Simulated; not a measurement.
**What Cd → In does to CdSe**

Consider CdSe in the wurtzite structure (space group P6_3mc, No. 186; a = 4.302 Å, c = 7.021 Å).

The change: full substitution Cd → In; the structure is relaxed again.

All numbers come from PBEsol (PAW; 420 eV plane waves; no SOC), earlier PAW set. k-mesh 13×13×6 (Γ-centred); smearing 0.05 eV (Fermi–Dirac), for the changed cell.

The density shrinks by 0.40 g/cm³ (5.65 g/cm³ → 5.25 g/cm³) and the lattice parameter a falls by 0.205 Å to 4.097 Å. The c/a ratio rises by 0.428, from 1.632 to 2.060 and the space group stays P6_3mc (No. 186). The shortest interatomic distance increases by 0.1096 Å (2.633 Å → 2.742 Å) and the band gap goes from 0.54 eV to zero.

Stability against distortions was not tested. As relaxed here, InSe is a hypothetical phase, not in the database extracts checked. The final runs are not spin-polarised. InSe changed shape or symmetry markedly on relaxing and may have left the parent's structure type.
